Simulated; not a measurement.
Start from Lu in the hcp (Mg type) structure (space group P6_3/mmc, No. 194; a = 3.4451 Å, c = 5.3488 Å).

Modification: a hydrostatic pressure of 0.3 GPa.

Levels (PAW): PBEsol (420 eV, no SOC); r2SCAN (500 eV, spin-orbit coupling left out).

The geometry is relaxed with PBEsol.

PBEsol pressure: 0.3 GPa

With r2SCAN at the same geometry, the pressure rises by 2.8 GPa (0.3 GPa → 3.1 GPa).

Single points use the geometry relaxed with PBEsol. Their cutoffs differ, which shifts pressures a little. Load acts through the strain it causes; cell and atoms are relaxed under it. Whether these cells are dynamically stable was not tested.
